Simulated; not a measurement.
Base system: ZnS in the zinc blende structure (space group F-43m, No. 216; a = 5.4434 Å). Axes: x, y, z lie along the cube axes.

Structures relaxed with PBE (plane waves to 420 eV, PAW, no SOC).

Base:

Simulated powder pattern, Mo Kα, λ = 0.71073 Å (kinematic, ideal powder, no thermal factors, no anomalous dispersion; the 8 strongest lines at most, above 2 %, up to 2θ = 40°):

| 2θ (°) | I/Imax (%) | hkl |
|---|---|---|
| 12.99 | 100 | (111) |
| 15.00 | 12 | (200) |
| 21.28 | 68 | (220) |
| 25.01 | 48 | (311) |
| 30.27 | 11 | (400) |
| 33.07 | 19 | (331) |
| 37.30 | 22 | (422) |
| 39.66 | 13 | (511) |

After one change:

Simulated powder pattern, Mo Kα, λ = 0.71073 Å (kinematic, ideal powder, no thermal factors, no anomalous dispersion; the 8 strongest lines at most, above 2 %, up to 2θ = 40°):

```
2θ (°)  I/Imax (%)
------  ----------
12.97          100
14.93          8.1
21.17           23
21.29           45
24.91           32
25.11           16
33.07           13
37.18           15
```

**Question.** Which of these changes matches the shifts?
A) biaxial strain +0.50 %, plane normal [001], relaxed out of plane
B) biaxial strain −3.00 %, plane normal [001], relaxed out of plane
C) biaxial strain −1.00 %, plane normal [001], relaxed out of plane
D) biaxial strain −0.50 %, plane normal [001], relaxed out of plane

**Answer.** A, biaxial strain +0.50 %, plane normal [001], relaxed out of plane. Its volume per atom is 20.25 Å³ against 20.16 Å³, and its space group is I-4m2 (No. 119).

No phonon test of stability was made.

The program is an electronic-structure code.
